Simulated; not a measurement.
(InP)7/(InAs)7 zinc blende (110) superlattice on InP

A (110) superlattice of 7 layers of InP and 7 of InAs (both in the zinc blende type), in-plane lattice that of InP; the cell holds In14P7As7.

Level of theory: PBE (plane waves to 420 eV, PAW). Scalar-relativistic, without spin–orbit coupling; PBE gaps are too small against experiment. Its k-point mesh 7×5×1, Fermi–Dirac width 0.01 eV.

| Quantity | Value |
|---|---|
| period | 30.51 Å |
| in-plane lattice vector | 4.215 Å |
| strain of bulk InAs held on this lattice, in plane and along the normal | -3.66 and -3.74 %, then +2.90 % |
| PBE gap of the superlattice over the mesh and listed points off it | under 0.05 eV |

```
CELL_PARAMETERS angstrom
      4.21475     0.00000     0.00000
      0.00000     5.95575     0.00000
      0.00000     0.00000    30.50640
ATOMIC_POSITIONS crystal
  In 0.00000 0.00468 0.00086
  P  0.50000 0.25219 0.00017
  In 0.50000 0.50377 0.06913
  P  0.00000 0.75281 0.06947
  In 0.00000 0.00351 0.13848
  P  0.50000 0.25344 0.13827
  In 0.50000 0.50310 0.20748
  P  0.00000 0.75317 0.20748
  In 0.00000 0.00351 0.27648
  P  0.50000 0.25344 0.27669
  In 0.50000 0.50377 0.34583
  P  0.00000 0.75281 0.34549
  In 0.00000 0.00468 0.41410
  P  0.50000 0.25219 0.41479
  In 0.50000 0.48942 0.48539
  As 0.00000 0.75343 0.48628
  In 0.00000 0.99020 0.56001
  As 0.50000 0.25341 0.55963
  In 0.50000 0.49017 0.63351
  As 0.00000 0.75287 0.63378
  In 0.00000 0.99062 0.70748
  As 0.50000 0.25332 0.70748
  In 0.50000 0.49017 0.78145
  As 0.00000 0.75287 0.78118
  In 0.00000 0.99020 0.85495
  As 0.50000 0.25341 0.85533
  In 0.50000 0.48942 0.92957
  As 0.00000 0.75343 0.92868
```
